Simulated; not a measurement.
Start from CdSe in the zinc blende structure (space group F-43m, No. 216; a = 6.1964 Å). Axes: x, y, z lie along the cube axes.

Method: PBE (PAW; 420 eV plane waves; without spin-orbit coupling).

For the base:

| Quantity | Value |
|---|---|
| Valence-band top at Γ | 0.00, 0.00, 0.00 eV |
| Shortest interatomic distance | 2.683 Å |

One thing is altered: compressive biaxial strain of 2.50 % in the plane normal to [111], as in epitaxy on a mismatched substrate; the out-of-plane cell vector and the atoms relax.

Q: What happens to the valence-band top at Γ?

A: The valence-band top at Γ (three highest levels, from the VBM) goes from 0.00, 0.00, 0.00 eV to 0.00, 0.00, -0.23 eV.

Q: What does the calculation give for the out-of-plane strain after the change?

A: The out-of-plane strain amounts to +2.09 %.

Q: What happens to the shortest interatomic distance?

A: The shortest interatomic distance falls by 0.029 Å to 2.654 Å.

The levels and masses belong to the bands next to the band gap. Whether these cells are dynamically stable was not tested.
